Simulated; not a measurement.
```xyz
30
Lattice="4.1864 0.0000 0.0000 0.0000 4.1864 0.0000 0.0000 0.0000 24.6570" Properties=species:S:1:pos:R:3 pbc="T T T"
Pb     0.0000     0.0000     0.2650
O      2.0932     2.0932    -0.0710
Zr     2.0932     2.0932     2.1851
O      2.0932     0.0000     1.9061
O      0.0000     2.0932     1.9061
Pb     0.0000     0.0000     4.5864
O      2.0932     2.0932     4.1908
Zr     2.0932     2.0932     6.4184
O      2.0932     0.0000     6.1691
O      0.0000     2.0932     6.1691
Pb     0.0000     0.0000     8.8395
O      2.0932     2.0932     8.4368
Zr     2.0932     2.0932    10.6565
O      2.0932     0.0000    10.4173
O      0.0000     2.0932    10.4173
K      0.0000     0.0000    12.7946
O      2.0932     2.0932    12.6899
Ta     2.0932     2.0932    14.7052
O      2.0932     0.0000    14.6759
O      0.0000     2.0932    14.6759
K      0.0000     0.0000    16.7034
O      2.0932     2.0932    16.6598
Ta     2.0932     2.0932    18.6899
O      2.0932     0.0000    18.6560
O      0.0000     2.0932    18.6560
K      0.0000     0.0000    20.6644
O      2.0932     2.0932    20.6362
Ta     2.0932     2.0932    22.6826
O      2.0932     0.0000    22.6532
O      0.0000     2.0932    22.6532
```

All values below come from PBE (plane waves to 420 eV, PAW). No spin–orbit coupling; the runs are not spin-polarised; with elements this heavy it can move edges by tenths of an eV. Its k-point mesh 9×9×2, Fermi–Dirac width 0.05 eV.

This cell holds two materials in layers. Name them, and give the strain of the bulk tantalate when it is held on this in-plane lattice, in plane and along the normal.

A (001) superlattice of 3 unit cells of PbZrO3 and 3 of KTaO3 (both in the cubic perovskite type), in-plane lattice that of PbZrO3; the cell holds Pb3O18Zr3K3Ta3 (PbZrO3 held in this type, which need not be the stable form; untilted, as the cell's symmetry holds it, where a distortion can lie lower; ending in P4mm with a mean c/a of 0.98, so no longer cubic).
* **strain of bulk KTaO3 held on this lattice, in plane and along the normal**: +4.02 %, then -1.31 %
